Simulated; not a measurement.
The reference is KTaO$_{3}$ in the cubic perovskite structure (space group Pm-3m, No. 221).

```
CELL_PARAMETERS angstrom
      3.98532     0.00000     0.00000
      0.00000     3.98532     0.00000
      0.00000     0.00000     3.98532
ATOMIC_POSITIONS crystal
  K  0.00000 0.00000 0.00000
  Ta 0.50000 0.50000 0.50000
  O  0.00000 0.50000 0.50000
  O  0.50000 0.50000 0.00000
  O  0.50000 0.00000 0.50000
```

Cartesian axes are those of the cell as printed.

Calculations: PBEsol (PAW; 420 eV plane waves; spin-orbit coupling left out).

One thing is altered: uniaxial strain ε_xx = +5.34 %, all other strain components held at zero; the atoms stay at their centrosymmetric sites, where symmetry makes the forces vanish, so no polar (ferroelectric) displacement could develop.

Question: Predict the stress tensor and what it implies for the stiffness.

Answer: Stress of the strained cell less that of the base (GPa, compression positive):
```
 -18.24    0.00    0.00
   0.00   -3.63    0.00
   0.00    0.00   -3.63
```

Then −Δσ_ii/ε with ε = 0.0534 gives secant stiffness values (nonlinear terms included at this strain): C11 ≈ 342 GPa, C12 ≈ 68 GPa and C13 ≈ 68 GPa.

As a check, the harmonic strain energy −½ V₀ Δσ:ε is 38 meV/atom; the computed energy rise is 42 meV/atom.

Whether these cells are dynamically stable was not tested. Tension favours off-centring of Ta along the stretched axis in such perovskites, which would change the stress, so these values hold for the non-polar structure only.
